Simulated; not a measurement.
HgSe: Se → S

The reference is HgSe in the zinc blende structure (space group F-43m, No. 216; a = 6.133 Å).

It is then changed as follows: full substitution Se → S, then cell and atoms are relaxed.

All numbers come from PBEsol (PAW; 420 eV plane waves; without spin-orbit coupling). Settings: 10×10×10 k-points, 0.05 eV Fermi–Dirac smearing, for the changed cell.

The volume per atom shrinks by 3.48 Å³, from 28.84 Å³ to 25.36 Å³ and the density shrinks by 0.43 g/cm³ (8.05 g/cm³ → 7.62 g/cm³). The shortest interatomic distance falls by 0.1113 Å to 2.544 Å and the band gap stays zero.

Final structure:

```yaml
crystal:
  lattice:
    - [0.00000, 2.93809, 2.93809]
    - [2.93809, 0.00000, 2.93809]
    - [2.93809, 2.93809, 0.00000]
  atoms:
    - { symbol: S, position: [0.25000, 0.25000, 0.25000] }
    - { symbol: Hg, position: [0.00000, 0.00000, 0.00000] }
```

With Hg present, leaving out spin-orbit coupling can change the band edges. Stability against distortions was not tested. The final runs are not spin-polarised. Zinc blende HgSe is known as a zero-gap semimetal. For zinc blende HgS (metacinnabar, not the stable cinnabar form), the zero gap can be the functional's error rather than a property of the material.
